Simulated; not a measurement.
ZnSnAs2, response to strain

The parent structure is ZnSnAs2 in the chalcopyrite structure (space group I-42d, No. 122; a = 5.8395 Å, c = 11.7375 Å). Axes: x, y, z lie along a, b, c of the conventional cell.

Strains are applied to the cell and any free atomic positions relax.

Method: PBEsol, PAW, 420 eV (without spin-orbit coupling).

Notes on the quantities. energy relative to the base: free energy F; pressure: mean of the normal stresses, compression positive.

| change | energy relative to the base | shortest interatomic distance | pressure |
|---|---|---|---|
| base | 0 meV/atom | 2.449 Å | 0.0 GPa |
| uniaxial strain ε_zz = +0.75 % | +0.4 meV/atom | 2.456 Å | -0.5 GPa |
| uniaxial strain ε_zz = +1.50 % | +1.6 meV/atom | 2.462 Å | -0.9 GPa |
| uniaxial strain ε_zz = +2.25 % | +3.6 meV/atom | 2.469 Å | -1.3 GPa |
| uniaxial strain ε_zz = +3.00 % | +6.3 meV/atom | 2.476 Å | -1.7 GPa |

A case with no gap was solved on a k-mesh chosen for an insulator, which is coarse for it. Whether these cells are dynamically stable was not tested. All final runs are without spin polarisation.
